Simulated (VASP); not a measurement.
## Mg2Si: transverse stress against strain

Mg2Si (antifluorite, Fm-3m, 21.052 Å³/atom and stress up to 0.08 GPa in the relaxed cell, cube axes along x, y and z) under an equal strain ε along x and y, with z held. PBEsol in VASP (plane waves, PAW), 480 eV, 8×8×8 Γ-centred mesh, Gaussian smearing 0.05 eV; ions are relaxed, or left where forces stay under 0.02 eV/Å, within the symmetry of each cell. Stress is positive for a compressed cell.

Here s stands for strain and y for stress zz.

```
strain (%)  stress zz (GPa)
----------  ---------------
-3.00                     ?
-1.50                  0.93
-1.00                  0.63
-0.50                  0.35
0.00                   0.08
0.50                  -0.17
1.00                  -0.40
1.50                  -0.62
```

**Question.** Fit y against s with a straight line, and predict the withheld value at s = -3.00.

**Answer.** Means: s 0, y 0.114. About the means, the sum of products is -3.6150 and the sum of squares of s is 7.0000; the slope is their ratio. Least squares gives y = 0.114 - 0.5164·s. Residuals (row less fit): 0.041, 0.000, -0.022, -0.034, -0.026, 0.002, 0.041; standard error 0.034 (degrees of freedom: 5). The slope gives the elastic constant 2C12 = 52 ± 1 GPa (± standard error of the fit, which holds the terms cut off). At the withheld row, y = 0.114 - 0.5164 × (-3.0) = 1.663 GPa. The calculation gives 1.94 GPa, 0.277 GPa above the prediction (10.8 % of the range of y in the table). The row lies outside the fitted rows, so this is an extrapolation. From the scatter of the fitted rows alone, a prediction at this place has a standard error of 0.053 GPa, so the miss is 5.2 times that.

A polynomial of degree 2 through the 12 other runs of the series gives 1.92 there, so most of the miss is curvature that the fit leaves out. This level leaves no gap over 0.05 eV at strain -3.00, -1.50 %. Rows are the converged runs of the series near zero and its far end, less any whose ions stayed unrelaxed beside relaxed ones; series whose fitted rows scatter by over a few per cent of the range, as at a crossing or softening among them, aren't shown in this form. Most that stay on the fit to the last digits aren't either.
